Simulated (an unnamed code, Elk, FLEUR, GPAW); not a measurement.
## MnFe2N2 (P-3m1, 5 atoms in the cell) computed with different codes at matched settings

Self-consistent single point.

```
CELL_PARAMETERS angstrom
      2.93582     0.00000     0.00000
     -1.46791     2.54249     0.00000
      0.00000     0.00000     6.38501
ATOMIC_POSITIONS crystal
  Mn 0.00000 0.00000 0.50000
  Fe 0.66667 0.33333 0.16720
  Fe 0.33333 0.66667 0.83280
  N  0.66667 0.33333 0.70681
  N  0.33333 0.66667 0.29319
```
Moments meant for the start (each program seeds them in its own way; μB, in the order of the atoms Mn Fe Fe N N): 4.0 0.0 0.0 0.0 0.0.

Shared settings, as the unnamed code writes them: kpoints.mp_grid.grid = 4 4 2; scf.occupations.method = fermi_dirac; scf.occupations.width = 0.1 eV. Potentials and cutoffs stand in the table.

| code | model | largest force (eV/Å) | size of the net moment (μB/atom) | cutoff |
|---|---|---|---|---|
| Elk | LDA (PW92), all-electron FP-LAPW, Elk's shipped species files, APW+lo basis with extra local orbitals | – | 0.36 | rgkmax 7.5 |
| GPAW | LDA (Perdew-Wang 92), GPAW PAW datasets LDA (gpaw-data 1.0.1) | 0.988 | 0.58 | 950 eV |
| FLEUR | LDA (Vosko-Wilk-Nusair), all-electron FLAPW (FLEUR), scalar-relativistic valence | 1.170 | 0.55 | Kmax 4.8 1/bohr |
| unnamed code | LDA (PW92), PAW files made with PBE | 0.939 | 0.36 | 420 eV |

Size of the force on each atom (eV/Å): Sizes of forces hide their directions.

```tsv
code	Mn1	Fe2	Fe3	N4	N5
GPAW	0.000	0.988	0.988	0.245	0.245
FLEUR	0.000	1.170	1.170	0.367	0.367
unnamed code	0.000	0.939	0.939	0.183	0.183
```

A dash marks a value that a program does not give, or that is left out as unsure.

The net moments differ, which can mean other magnetic states; other values may part for that reason too.

Only Mn was given a starting moment. Orders with starting moments on Fe, parallel or antiparallel to Mn, were not tried.

The spread over the programs that give each value: largest force within 0.231 eV/Å; size of the net moment within 0.22 μB/atom.

Elk and FLEUR treat all electrons, but the usual bases taken here (sphere radii, linearisation, local orbitals, empty states) were not tested for convergence, so the values are no reference for the others. In the force vectors, FLEUR (by 0.207) lies more than 0.08 eV/Å from the median of the plane-wave programs.

On the denser base mesh (8 8 4) the net moments nearly agree: the unnamed code 2.73, GPAW 2.69, FLEUR 2.74 μB per cell of 5 atoms. The largest forces there are 1.087, 0.973 and 1.131 eV/Å.

The wide spread of the moments in the table thus belongs to the coarse 4 4 2 mesh, and is no measure of how far the programs differ once the mesh is denser.

The starting cell comes from a database of computed structures (which also holds hypothetical and non-ambient phases and stackings), without a prior relaxation at this level. Its lattice was rescaled by a random factor within 2.5 % of one.

Keys are those of the unnamed code.
